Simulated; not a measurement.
**ZnS (model structure, started from the litharge type, P4/nmm, No. 129, 4 atoms in the cell): properties by level of theory**

```tsv
level (code)	lattice constant a (Å)	lattice parameter c (Å)	enthalpy of formation (eV/atom)
PBE	4.793	5.534	-0.260
PBEsol	4.723	4.558	-0.213
PBE-D3(BJ)	4.725	3.871	-0.188
```

The program's density-functional and Hartree–Fock values are scalar-relativistic unless marked +SOC, with PAW data made under PBE.

Computed values are for the static lattice.

A model structure was made by putting elements into a prototype or built by hand; it is no filed structure, need not be a known phase, and can be a saddle point held by its symmetry.

The program is a code for electronic structure.
